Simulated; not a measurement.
Ge: stress against strain

Ge (diamond, Fd-3m, 23.909 Å³/atom at rest) under an equal strain ε in the (001) plane with the normal axis free, as in a coherent film. PBE in a plane-wave DFT program (PAW, default set), 420 eV, 14×14×14 Γ-centred mesh, Fermi-Dirac smearing 0.05 eV; ions are relaxed within the symmetry of each cell. Stress is positive for a compressed cell.

Here s stands for strain and y for stress xx.

| strain (%) | stress xx (GPa) |
|---|---|
| -3.00 | ? |
| -1.50 | 1.82 |
| -1.00 | 1.19 |
| -0.50 | 0.58 |
| 0.00 | -0.01 |
| 0.50 | -0.56 |
| 1.00 | -1.09 |
| 1.50 | -1.60 |

Fit y against s with a straight line, and predict the withheld value at s = -3.00.

Means: s 0, y 0.047. About the means, the sum of products is -7.9800 and the sum of squares of s is 7.0000; the slope is their ratio. Least squares gives y = 0.047 - 1.1400·s. Residuals (row less fit): 0.063, 0.003, -0.037, -0.057, -0.037, 0.003, 0.063; standard error 0.053 (degrees of freedom: 5). The slope gives the biaxial elastic modulus of this plane = 114 ± 2.0 GPa. At the withheld row, y = 0.047 - 1.1400 × (-3.0) = 3.467 GPa. The calculation gives 3.88 GPa, 0.413 GPa above the prediction (7.5 % of the range of y in the table). The row lies outside the fitted rows, so this is an extrapolation. From the scatter of the fitted rows alone, a prediction at this place has a standard error of 0.082 GPa, so the miss is 5.0 times that.

One order more, fitted to all 13 runs of the series, follows each within 0.01, so the miss is the next term of a smooth law. This level leaves no gap over 0.05 eV at strain -3.00, -1.50, -1.00, -0.50, 0.00, 0.50, 1.00, 1.50, where the mesh may be coarse. Rows are the converged runs of the series near zero and its far end; series whose fitted rows scatter by over a few per cent of the range, as at a crossing or softening among them, aren't shown in this form. Most that stay on the fit to the last digits aren't either.
